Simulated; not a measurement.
Base system: ZnSiP2 in the chalcopyrite structure (space group I-42d, No. 122; a = 5.4187 Å, c = 10.5394 Å). Axes: x, y, z lie along a, b, c of the conventional cell.

All numbers come from Kohn–Sham DFT with the PBE functional, run with PAW and 420 eV plane waves, scalar-relativistic without spin-orbit coupling.

Now apply this change: a pure shear with ε_xy = ε_yx = 0.0174; the atoms relax in the strained cell.

Task: Predict the stress tensor and what it implies for the stiffness.

Result: Stress of the strained cell less that of the base (GPa, compression positive):
```
   0.07   -2.35    0.00
  -2.35    0.07    0.00
   0.00    0.00   -0.01
```

Then −Δσ/γ with γ = 2ε = 0.0348 gives secant stiffness values (nonlinear terms included at this strain): C66 ≈ 67 GPa.

As a check, the harmonic strain energy −½ V₀ Δσ:ε is 4.9 meV/atom; the computed energy rise is 4.9 meV/atom.

Stability against distortions was not tested.
